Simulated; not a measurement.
Substrate model: beta-cristobalite SiO2(111) with single silanols, 2x2 cell, lowest Si atoms H-capped and held; cell 10.3 x 10.3 Å at 60°; in-plane lattice constant set by hand; about 7 Å thick over the host's atoms, 24 atoms held. Calculation: PBE-D3(BJ) (plane waves to 420 eV, PAW). k mesh 1 x 1 x 1. The slab states were run without spin polarisation. A thicker slab, a larger cell or a denser mesh can move such energies by a tenth of an eV or more. Energies are static: no zero-point or thermal part. Each state was relaxed from one prepared geometry.

One H2O a cell is brought to the surface left by an earlier step (SiF4 exchanges a ligand with a surface O-H group and HF forms), after HF has left. Relaxed result near the molecule:

```csv
atom,x (Å),y (Å),z (Å)
Si(12),7.343,4.524,7.622
O(28),11.047,5.171,7.515
H(49),10.054,0.375,9.847
O(50),7.595,4.223,9.213
O(52),12.808,4.265,9.225
H(53),13.732,4.084,9.456
H(55),9.961,7.779,9.553
Si(a0),8.876,4.177,10.202
F(a2),8.348,3.852,11.652
F(a3),9.831,3.029,9.657
F(a4),9.553,5.622,10.162
O(b0),11.288,4.016,11.679
H(b1),11.476,4.787,12.235
H(b2),11.846,4.140,10.882
```

### Question
What is the adsorption energy against the free H2O and the slab before, and how much of it is dispersion?

### Answer
-0.29 eV (negative: bound); the D3 term gives -0.13 eV of it. Its closest contacts to the rest of the cell: H(b2)...O(52) 1.92 Å, H(b2)...H(53) 2.37 Å, H(b2)...F(a3) 2.61 Å.

The cristobalite slab is an idealised model of a hydroxylated silica surface, not a relaxed bulk phase.
